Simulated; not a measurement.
Response to strain in Mo

Take Mo in the bcc (W type) structure (space group Im-3m, No. 229; relaxed with 0.1 eV smearing) as the base.

```xyz
1
Lattice="-1.5558 1.5558 1.5558 1.5558 -1.5558 1.5558 1.5558 1.5558 -1.5558" Properties=species:S:1:pos:R:3 pbc="T T T"
Mo     0.0000     0.0000     0.0000
```

Cartesian axes are those of the cell as printed.

Strains are applied to the cell and any free atomic positions relax.

Method: LDA (PAW; 420 eV plane waves; without spin-orbit coupling).

Notes on the quantities. energy relative to the base: free energy F; pressure: mean of the normal stresses, compression positive.

| case | energy relative to the base | pressure | shortest interatomic distance |
|---|---|---|---|
| base | 0 meV/atom | 0.0 GPa | 2.695 Å |
| tensor shear ε_xy = +1.43 % | +4.2 meV/atom | 0.2 GPa | 2.669 Å |
| tensor shear ε_xy = +1.71 % | +6.0 meV/atom | 0.3 GPa | 2.664 Å |
| tensor shear ε_xy = +0.29 % | +0.2 meV/atom | 0.0 GPa | ? |
| tensor shear ε_xy = +0.86 % | ? | 0.1 GPa | ? |
| tensor shear ε_xy = +1.14 % | +2.6 meV/atom | 0.1 GPa | 2.674 Å |
| tensor shear ε_xy = +0.57 % | +0.7 meV/atom | 0.0 GPa | ? |
| tensor shear ε_xy = +2.00 % | +8.2 meV/atom | 0.3 GPa | 2.659 Å |

Problem. Some entries are withheld; estimate them.

Solution. 
- tensor shear ε_xy = +0.29 %, shortest interatomic distance: 2.689 Å
- tensor shear ε_xy = +0.86 %, energy relative to the base: +1.5 meV/atom
- tensor shear ε_xy = +0.86 %, shortest interatomic distance: 2.679 Å
- tensor shear ε_xy = +0.57 %, shortest interatomic distance: 2.684 Å

No phonon test of stability was made. The final runs are not spin-polarised.
